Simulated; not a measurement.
```yaml
crystal:
  lattice:
    - [4.65319, 0.00000, 0.00000]
    - [0.00000, 4.65319, 0.00000]
    - [0.00000, 0.00000, 2.96626]
  atoms:
    - { symbol: Ti, position: [0.00000, 0.00000, 0.00000] }
    - { symbol: Ti, position: [0.50000, 0.50000, 0.50000] }
    - { symbol: O, position: [0.30535, 0.30535, 0.00000] }
    - { symbol: O, position: [0.80535, 0.19465, 0.50000] }
    - { symbol: O, position: [0.19465, 0.80535, 0.50000] }
    - { symbol: O, position: [0.69465, 0.69465, 0.00000] }
```

No spin polarisation.

Computed with Kohn–Sham DFT with the PBE functional, run with PAW and 420 eV plane waves, no spin-orbit coupling. Γ-centred 7×7×11 mesh, Fermi–Dirac width 0.05 eV.

### Question
Predict the gap character and band gap.

### Answer
Gap character: direct at Γ
Band gap: 1.86 eV

Load acts through the strain it causes; cell and atoms are relaxed under it. No phonon test of stability was made. All final runs are without spin polarisation. The cell was made from TiO2 in the rutile structure (space group P4_2/mnm, No. 136) by this change: pressure −1 GPa.
